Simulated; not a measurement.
The starting structures come from a database of crystals and need not be the phases stable at ambient conditions.

By PBEsol, the system below comes out a metal.

A figure of merit of an interconnect metal is its ballistic conductance per area.

```
CELL_PARAMETERS angstrom
      2.68907     0.00000     0.00000
     -0.89636     2.53528     0.00000
      0.89636     1.26764     2.24043
ATOMIC_POSITIONS crystal
  Pt 0.00000 0.00000 0.00000
```

Space group of this cell: Fmmm. The cell is strained (lengths across the current scaled by 0.98, ions clamped); by PBEsol its mean pressure is -1.1 GPa.

The current flows along the normal of the first two printed cell vectors. No spin-orbit coupling; the value is a mean over 0.1 eV about the Fermi level.

**Question.** Predict the ballistic conductance per area from PBEsol.

**Answer.** 1.6 × 10¹⁵ S/m² for both spins.
